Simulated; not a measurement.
Take HgS in the rock salt structure (space group Fm-3m, No. 225; a = 5.452 Å; a model cell, its experimental status unchecked) as the base.

The change: cell and atoms relaxed at a pressure of 0.9 GPa.

Levels (PAW): PBEsol (420 eV, scalar-relativistic without spin-orbit coupling); PBEsol+SOC (420 eV, spin-orbit coupling included).

The geometry is relaxed with PBEsol.

| Property | Result |
|---|---|
| PBEsol pressure | 0.9 GPa |

With PBEsol+SOC at the same geometry, the pressure decreases by 0.7 GPa, from 0.9 GPa to 0.2 GPa.

Single points use the geometry relaxed with PBEsol. Differences between runs with and without spin-orbit coupling are approximate. Load acts through the strain it causes; cell and atoms are relaxed under it. Whether these cells are dynamically stable was not tested. The runs without spin-orbit coupling are not spin-polarised. This is not the structure that HgS has at room temperature and ambient pressure.
